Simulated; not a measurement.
A periodic model of molten Si24O51Al2: The frame is taken from the liquid, at a set temperature of 3500 K (mean kinetic temperature of the stretch 3459 K), run with the CHGNet potential and a short-range wall. O atoms were pushed apart under 1.9 Å during the dynamics, to hinder bonds among them. The volume is set by the preparation, not predicted. It is a model cell: composition and starting density were chosen by hand, and all elements were melted together. The stretch lasted under a few ps.

```xyz
77
Lattice="10.4588 0.0000 0.0000 0.0000 10.4588 0.0000 0.0000 0.0000 10.4588" Properties=species:S:1:pos:R:3 pbc="T T T"
Si     4.3723     5.4148     8.7317
Si     6.3976     8.5918     4.1450
Si     9.8644     9.1325     3.4804
Si     9.9752     8.2984     8.6955
Si     3.4638     9.3089     0.5450
Si     4.3563     0.8974     2.2500
Si     3.6240     8.0064     3.2228
Si     9.3616     1.9605     0.9252
Si     1.6765     6.1030     7.4882
Si     4.7842     3.3993     0.9818
Si     4.6195     8.4406     8.0212
Si     2.0685    10.0952     4.3275
Si     7.3864     5.3416     7.5831
Si    10.4324     6.2101     3.0169
Si     7.2888     3.9859    10.0254
Si     7.1473     8.6126     7.2911
Si     9.1580     2.6251     3.7908
Si     9.0352     6.1093     0.0367
Si     7.7882     0.4699     2.3139
Si     5.8030     3.0279     3.6120
Si     2.8130     0.6591     7.0973
Si     3.9003     3.2336     5.8259
Si     1.2118     0.4604    10.0382
Si     2.8160     5.4401     4.5541
O      5.3576     6.7228     8.5089
O      8.0176     0.9447     0.8334
O      3.1603     0.3346     3.2618
O      6.6864     8.1824     5.7533
O      9.6515     3.0809     5.3062
O      3.0480     8.1255     1.7033
O      2.2721     0.0584     0.6582
O      8.7722     4.3771     8.0703
O      2.7893     3.8382     4.6722
O      3.4976     1.8344     5.9957
O      5.0562     4.0563     2.6804
O      8.8682     3.0926    10.2756
O      9.6325     6.0466     4.3564
O      1.7926     0.8735     8.4114
O      4.7688    10.0467     1.2340
O      4.1635     4.5042    10.2594
O      6.1443     3.1299     0.3002
O      7.5992     5.4704     0.3790
O      8.5150     1.1947     3.6892
O      8.4620     8.9480     8.1042
O      0.6802     9.8306     3.6670
O      3.8652     2.1340     1.2780
O      3.6880     8.5865     9.4718
O      2.4161     8.5153     4.2363
O      1.0735     4.6882     7.0711
O      6.6945     9.7032     2.9439
O      9.3852     7.6017     9.9530
O      4.8484     8.8278     3.9898
O      9.1442     8.6381     4.7971
O      2.4271     6.4771     6.1443
O      9.9562     6.0650     1.3355
O      6.0784     9.1089     8.4055
O      4.0440     6.1236     3.8272
O      6.7806     6.9149     3.3747
O      0.0615     7.7501     2.6842
O      3.9646    10.0793     7.5970
O      5.2835     3.0462     5.0131
O      9.2223     9.8071     2.1388
O      5.6290     1.6527     2.8272
O      7.8675     5.4277     5.7670
O      9.5194     3.0439     2.3804
O      0.5992     7.5300     7.7187
O      4.6073     4.4887     7.1052
O      7.4933     3.6639     3.1758
O      2.8462     6.0738     8.5563
O      0.0776     1.0307     0.2748
O      1.8490     0.0248     5.7859
O      0.4113     9.4565     9.5275
O      1.4828     5.7689     3.8656
O      6.6198     4.2266     8.7552
O      7.2664     6.7799     7.7312
Al     9.6327     4.5535     6.2912
Al     8.2596     7.0669     4.9456
```

Computed with PBE, scalar-relativistic without spin-orbit coupling (plane waves to 420 eV, PAW). Sampling: the zone centre alone; Fermi-Dirac width 0.1 eV; no spin polarisation.

Task: What static pressure (without the ions' kinetic part) does the frame have on this sampling and cutoff?

Result: 0.93 GPa

Task: Which atoms bear the largest forces, and how large is the r.m.s. force component?

Result: Si23 (11.43 eV/Å along [0.31, -0.58, -0.75]), Si15 (10.72 eV/Å along [0.58, -0.26, 0.77]), O74 (10.69 eV/Å along [-0.43, 0.33, -0.84]), O70 (9.96 eV/Å along [-0.63, 0.63, 0.45]), O34 (9.66 eV/Å along [-0.31, -0.80, 0.51]), Si22 (9.50 eV/Å along [0.26, 0.97, 0.00]), Si13 (9.46 eV/Å along [0.31, -0.92, -0.24]), Si20 (9.43 eV/Å along [0.73, 0.48, -0.48]). The r.m.s. component is 2.98 eV/Å.
